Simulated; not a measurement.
Input:

```xyz
2
Lattice="0.0000 3.2439 3.2439 3.2439 0.0000 3.2439 3.2439 3.2439 0.0000" Properties=species:S:1:pos:R:3 pbc="T T T"
In     0.0000     0.0000     0.0000
Sb     1.6220     1.6220     1.6220
```

Method: r2SCAN with spin-orbit coupling, rigid bands (plane waves, PAW). Condition of this run: hydrostatic pressure of 0.65 GPa (compression positive) (the target of the relaxation). Cell: cell and atoms relaxed with PBEsol, then loaded as said.

### Question
Is this a good metal at this level?

### Answer
No. No gap is resolved, and few carriers conduct, as in a semimetal or a zero-gap semiconductor. N(E_F) = 0.00077 states/eV a cell at 300 K and the Drude plasma energy along the best axis is 0.110 eV, far under the several eV of a simple or noble metal. Real InSb is a narrow-gap semiconductor, whose gap this level closes.
